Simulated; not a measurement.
A computed series for Ge2Sb2Te5: point defects

Take an 18-atom supercell of Ge₂Sb₂Te₅ (space group P-3m1, No. 164; a = 4.223 Å, c = 16.871 Å) at its relaxed geometry as the base.

One neutral defect a cell, atoms relaxed at fixed cell. The interstitial starts in the van der Waals gap between two Te layers.

Method: plane-wave PAW DFT at the PBEsol level (unnamed code 420 eV), spin-orbit coupling left out.

| change | pressure | largest displacement of a host atom from its site in the perfect cell |
|---|---|---|
| perfect supercell | 0.0 GPa | – |
| Ge vacancy | -1.5 GPa | 0.29 Å |
| Te interstitial (started 2.79 Å from the nearest host atom) | … | … |
| Te on a Sb site (antisite) | -0.4 GPa | 0.13 Å |

Problem. What belongs in the blanks?

Solution. 
- Te interstitial (started 2.79 Å from the nearest host atom), pressure: 4.4 GPa
- Te interstitial (started 2.79 Å from the nearest host atom), largest displacement of a host atom from its site in the perfect cell: 0.45 Å

Perfect Ge₂Sb₂Te₅ is non-magnetic. The cell is small, so the values are those of an ordered compound at a high defect concentration; dilute-limit values will differ. A case with no gap was solved on a k-mesh chosen for an insulator, which is coarse for it. Seeded moments were not kept for Ge vacancy, Te interstitial (started 2.79 Å from the nearest host atom) and Te on a Sb site (antisite).
